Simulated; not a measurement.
ZnTe (R3m), PBE with spin-orbit coupling, rigid bands: Condition of this run: biaxial stress in (111) of 1.4 GPa (compression positive) (the target of the relaxation). band gap 1.08 eV, N_c = 7.36e17 cm⁻³ and N_v = 5.36e18 cm⁻³ at 300 K, direction-averaged conductivity masses of 0.0981 mₑ (electrons) and 0.340 mₑ (holes). Take k_BT = 0.02585 eV.

Question: Find the intrinsic carrier density and the intrinsic Fermi level.

Answer: n_i = √(N_c N_v) exp(−E_g/2k_BT) = 1.99e18 × exp(−20.89) = 1.7e9 cm⁻³. The level lies (k_BT/2) ln(N_v/N_c) = 26 meV from mid-gap (positive towards the conduction band). Each 0.1 eV added to the gap lowers n_i by a factor of 6.9.

Question: What thermal injection velocity √(2k_BT/πm) limits a ballistic channel?

Answer: 1.72e7 cm/s for electrons and 9.23e6 cm/s for holes, a ratio of √(m_h/m_e) = 1.86, for dilute carriers and direction-averaged masses. Under this stress the hole mass is strongly anisotropic, so the holes' velocity in a real channel depends on its direction.

Rigid, parabolic bands with the computed gap, which PBE makes much too small, so the real n_i is lower by orders of magnitude; masses take one relaxation time for all states. Geometry: cell and atoms relaxed with PBEsol.
